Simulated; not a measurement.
A user runs the unnamed code on a (100) slab of Hf (cut from a parent of space group no. 194; 4 atoms in the cell) and asks whether the run is sound. The aim is a self-consistent single point with DFT, PBE, plane waves, PAW files.

Cell that was meant: a = 3.1924 Å, b = 5.0450 Å, c = 15.6862 Å, α = 90.00°, β = 90.00°, γ = 90.00°.

Part of the input:

Unnamed-code input:
```yaml
  xc: pbe
  pseudopotentials: { paw: { folder: ./paw }, kind: paw }
scf:
  occupations: { method: fixed }
output:
  forces: true
  eigenvalues: true
```

Output (repeated stretches shortened):

```
WARN basis.ecutwfc = 420 eV, the default
Pseudopotentials: kind: paw
Pseudopotential: Hf, paw, valence charge 26
   [... lines left out ...]
Bands: 63, of which v1, the nominal top of the filled ones, is band 52 counted from 1 (51 counted from 0)
Symmetry: 1 space group operations
Space group: P1 (ITA 1), of the structure as read, at distance tolerance 6.3e-5 Å
k-points: 21 of 40 (time reversal used)
Initial density: superposition of atomic densities (neutral atoms: chi_scale 0, normalization atom)
Initial wavefunctions: pseudopotential atomic-orbital guess
Eigensolver: davidson
Functional: x = pbe(κ = 0.804, μ = 0.2195149727645171), c = pbe(β = 0.06672455060314922)
SCF iter   1: F=—  HF=-62887.406426 eV  |F-HF|=—  |Δ(HF+E_count)|=         —  Δρ=3.05e-2  dr2=1.61e1  ethr=3.10e-3  ⟨swp⟩=4.4  Hψ=3714  notcnv=0  defer=149
all-band conjugate gradients solve this SCF's bands
   [... lines left out ...]
WARN: the bands overlap at the fill by count (52 filled at each k-point of a channel) …
SCF 1 converged in 17 iterations: F = -62884.843168 eV  dr2 = 5.32e-8
Free energy (F): -62884.843168 eV
Internal energy: -62884.843168 eV  (E = F + TS)
E sigma→0 (E₀):  -62884.843168 eV
Fermi energy:    4.497218 eV
--- Forces (eV/Å), atoms counted from 1 ---
  atom   1  Hf     0.00981414     0.05196983     0.59390875
  atom   2  Hf    -0.03309257    -0.10812923     0.22997455
  atom   3  Hf    -0.08042856     0.05913299    -0.34989490
  atom   4  Hf     0.10370812    -0.00297428    -0.47412775
--- Stress (GPa, compression-positive) ---
       -3.788263       0.006486       0.081131
        0.006486      -1.629233       0.031197
        0.081131       0.031197      -1.583399
  P = ⅓ Tr σ = -2.3336 GPa (-23.336 kbar)
  The stress holds the Pulay correction. Without it, at fixed plane waves, as pw.x and ABINIT print it: P = -2.3501 GPa
```

Can these results be used? Check the input.

The run is not sound. The fault is fixed (insulator-type) occupations in a metal. Fixed occupations assume a gap. Where bands overlap, the filling has to be decided k-point by k-point from a Fermi level. To fix it, use a smearing (or tetrahedra) with enough empty bands. The run converged in 17 iterations without an error; against the sound input the free energy rises by 25.9 meV/atom and the largest force moves little (0.599 to 0.596 eV/Å). The full log also holds (shortened here): “WARN: iter 1: σ=0 fill of 52 bands saw a band overlap (occupied 3.5201 eV > unoccupied 2.6717 eV) — on an unconverged iterate often a transient of an (band_overlap_at_count)”.

The sound input it was made from differs as follows (other fixes are possible):
```diff
-  occupations: { method: fixed }
+  occupations: { method: cold, width: 0.136 eV }
```

With that input, the run converged in 11 iterations: free energy E − TS (on the zero of these files) -62884.9466 eV; Fermi level (on the code's own zero) 4.17 eV; pressure averaged over the cell with its vacuum -2.33 GPa; largest force (vector length) 0.599 eV/Å (DFT, PBE, plane waves, PAW files).

On the sound input: the starting cell comes from a database of computed structures (which also holds hypothetical and non-ambient phases and stackings), without a prior relaxation at this level. The slab is cut from that crystal, and its faces are unrelaxed. Its atoms were displaced at random. Spin-orbit coupling is off.
